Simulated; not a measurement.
## Response to strain in CsPbBr3

Base system: CsPbBr$_{3}$ in the cubic perovskite structure (space group Pm-3m, No. 221; a = 5.770 Å). Axes: x, y, z lie along the cube axes.

Strains are applied to the cell and any free atomic positions relax; under biaxial strain the out-of-plane vector relaxes too.

Calculations: LDA (PAW, without spin-orbit coupling).

Notes on the quantities. energy relative to the base: free energy F.

```tsv
biaxial strain, plane normal [001], relaxed out of plane (%)	energy relative to the base (meV/atom)
0	0.0
0.6	?
1.2	2.2
1.8	4.9
2.4	8.5
3	13.0
```

**Question.** Fit ΔE = Aε² + Bε³ (ε in %) to the rows shown and predict the withheld row.

**Answer.** Least squares on the printed values gives A = 1.60 and B = -0.053 meV/atom (largest residual 0.0 meV/atom); this predicts 0.6 meV/atom, and the run gives 0.6 meV/atom, in agreement.

No phonon test of stability was made. Many cubic perovskites are stable only at high temperature; tilts and polar distortions were not tested. This is not the structure that CsPbBr3 has at room temperature and ambient pressure.
